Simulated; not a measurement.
The parent structure is Be in the hcp (Mg type) structure (space group P6_3/mmc, No. 194; a = 2.263 Å, c = 3.566 Å; relaxed with 0.1 eV smearing). Axes: x lies along a and z along c of the hexagonal cell.

Method: plane-wave PAW DFT at the PBE level (unnamed code 420 eV), no SOC.

Base values:

| Item | Result |
|---|---|
| Pressure | 0.0 GPa |
| Shortest interatomic distance | 2.211 Å |
| Band gap | zero |

It is then changed as follows: the symmetric strain tensor [0.0015 -0.0052 -0.0084; -0.0052 -0.0065 -0.0043; -0.0084 -0.0043 -0.0069]; the atoms relax in the strained cell.

Task: What happens to the energy relative to the base?

Result: The energy rises by 2.7 meV/atom.

Task: What does the calculation give for the pressure after the change?

Result: The pressure (mean of the normal stresses, compression positive) goes from zero to 1.6 GPa.

Task: How does this affect the shortest interatomic distance?

Result: The shortest interatomic distance falls by 0.0313 Å to 2.179 Å.

Task: Estimate the effect on the band gap.

Result: The band gap remains zero.

Stability against distortions was not tested.
